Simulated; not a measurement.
## H on the 1x1 (10-10) surface of wurtzite AlN (cut with top plane Al + N), one in a 2x1 cell, started at the site 'top N'

Calculation: r2SCAN, at the PBE geometry and the start's symmetry (plane waves to 500 eV, PAW).

Model: 33-atom slab, 8.9 Å thick at the start under the adsorbate (thin: gaps and levels are the slab's own), 3x4x1 mesh, Fermi-Dirac 0.01 eV, dipole correction, single point; on the structure that PBE left under its start's symmetry; spin-polarised, ending with about 1.0 μB a cell; orders that need a larger cell were not tried, no spin-orbit, no U, no dispersion correction. The program's check for a lower electronic state was not made. At the end it is bonded to N. In PBE it is, or lies within 0.03 eV of, the lowest of the starts that converged; the order may differ at this level.

The adsorption energy against ½ H2(g) at the same level is -0.30 eV and the change of the step from the bottom to the top vacuum level, against the clean slab is 0.46 eV. The height of the binding atom over the mean of the host atoms within 0.3 Å of the top one comes out as 0.934 Å, the magnetic moment of the cell is 1.00 μB and the nearest host atoms of the binding atom is N at 1.03 Å, Al at 2.42 Å, Al at 2.42 Å. The cost is around 6 core-minutes (rough).

A negative adsorption energy means that the adsorbate is more stable on the surface than in its reference.
